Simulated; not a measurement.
Formation energy of the localised charge states of Ag interstitial in alpha quartz (start: void with 6O2Si nearest; 243-site cell, Γ-point sampling) against the Fermi level, O-rich (Δμ(Ag) = -0.14 eV, bounded by Ag2O (Pn-3m); only phases computed here count, gases as isolated molecules at 0 K). Calculation: PBE, PAW (plane waves to 420 eV).

Charges with a result: +1, 0. Others weren't obtained, and one of them could lie lower, also by skipping a charge.

Cell and caveats: 243-site cell; Γ-point k-points; host gap 5.68 eV; charged states image-corrected; not converged in cell size; flagged in the runs: a host whose relaxation on this sampling wasn't shown to rest, a strain field that reaches the edge of the cell, zone-centre sampling.

| E_F − E_VBM (eV) | q = +1 | q = 0 |
|---|---|---|
| 0.00 | 0.23 | 4.69 |
| 0.71 | 0.94 | 4.69 |
| 1.42 | 1.65 | 4.69 |
| 2.13 | 2.36 | 4.69 |
| 2.84 | 3.07 | 4.69 |
| 3.55 | 3.78 | 4.69 |
| 4.26 | 4.49 | 4.69 |
| 4.97 | 5.20 | 4.69 |
| 5.68 | 5.91 | 4.69 |

Crossings of the lowest lines: (+1/0) at 4.47 eV.
